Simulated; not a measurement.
The parent structure is InAs in the zinc blende structure (space group F-43m, No. 216; a = 6.0874 Å).

The other end (x = 1) is AgAs in the zinc blende structure (space group F-43m, No. 216; a hypothetical phase, not in the database extracts checked): 23.91 Å³/atom, gap zero; this end may not be an ambient phase.

All numbers come from plane-wave PAW DFT at the PBEsol level (unnamed code 420 eV), without spin-orbit coupling, earlier PAW set.

One thing is altered: a fraction x = 0.667 of the In sites is given to Ag, ordered in a cell of 6 atoms (starting symmetry P3m1) and fully relaxed.

Starting cell:

```yaml
crystal:
  lattice:
    - [-2.93724, 0.00000, -2.93724]
    - [2.93724, -2.93724, 0.00000]
    - [-5.87447, -5.87447, 5.87447]
  atoms:
    - { symbol: As, position: [0.00000, 0.00000, 0.75000] }
    - { symbol: As, position: [0.33333, 0.66667, 0.41667] }
    - { symbol: As, position: [0.66667, 0.33333, 0.08333] }
    - { symbol: In, position: [0.00000, 0.00000, 0.00000] }
    - { symbol: Ag, position: [0.33333, 0.66667, 0.66667] }
    - { symbol: Ag, position: [0.66667, 0.33333, 0.33333] }
```

Q: What does the calculation give for the mean first-shell distances after the change?

A: The mean first-shell distances amounts to In–As 2.629 Å (end compound 2.636 Å), Ag–As 2.506 Å (end compound 2.495 Å).

These are small ordered cells, not random alloys; other orderings at the same x differ. Stability against distortions was not tested. The final runs are not spin-polarised. A zero or small gap of InAs can be the functional's error rather than a property of the material.
